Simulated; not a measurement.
## The (000-1) surface of wurtzite AlN, N-terminated, 2x2 with 1 H on 4 top atoms (bottom of the slab: 3 H on 4 bottom sites)

All values below come from PBE (plane waves to 420 eV, PAW).

Set-up: 44 atoms, 13.3 Å thick at the start with caps and adatoms (thin: gaps and levels are the slab's own); mesh 4x4x1; 0.025 eV smearing; dipole correction on; 8 atoms held, the rest relaxed; symmetry of the start imposed; no spin (no spin-polarised run to compare, though such a face may carry moments), no spin-orbit, no U. The slab shows no gap on its mesh. It is one candidate, not shown to be the stable structure of the face.

```json
{
  "work_function_of_the_top_face": "5.59 eV",
  "energy_released_by_relaxation": "1.21 eV",
  "cost": "around 14 core-minutes (rough)"
}
```
